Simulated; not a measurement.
**Response to strain in Mg2Ge**

The reference is Mg2Ge in the anti-fluorite structure (space group Fm-3m, No. 225; a = 6.421 Å). Axes: x, y, z lie along the cube axes.

Strains are applied to the cell and any free atomic positions relax.

Levels (PAW, earlier PAW set): PBE (420 eV, no spin-orbit coupling); PBE+SOC (420 eV, spin-orbit coupling included).

Band gaps by level, all at the geometries relaxed with PBE:

| case | PBE | PBE+SOC |
|---|---|---|
| base | 0.17 eV | 0.10 eV |
| isotropic strain −0.13 % | 0.16 eV | 0.10 eV |
| tensor shear ε_yz = +3.92 % | zero | zero |

Single points use the geometry relaxed with PBE. The mesh was chosen for an insulator and is coarse for the gapless case. The spin-orbit shifts are approximate. Stability against distortions was not tested. The runs without spin-orbit coupling are not spin-polarised. A zero or small gap of Mg2Ge can be the functional's error rather than a property of the material.
